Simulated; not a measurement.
Lattice thermal conductivity of CdF$_{2}$ (fluorite, Fm-3m) at 300 K from the phonon Boltzmann equation with three-phonon and isotope scattering (plane waves, PAW). Reference run: LDA, third-order constants from a 81-atom supercell out to 4.9 Å, harmonic mesh 6×6×6, k mesh 6×6×6, scattering mesh 17×17×17. Unless called populations, κ holds the coherence term between modes besides the Boltzmann populations.

```json
[
 {"run": "LDA, reference", "highest ν (THz)": "12.39", "κ (W/m/K)": "5.3"},
 {"run": "PBE", "highest ν (THz)": "11.33", "κ (W/m/K)": "[?]"},
 {"run": "PBEsol", "highest ν (THz)": "11.83", "κ (W/m/K)": "3.8"}
]
```

Q: Fill in the missing entries.

A: 
- PBE, κ (W/m/K): 2.8

The PAW data sets were generated under PBE and serve the other functionals too.

The program is a first-principles code.
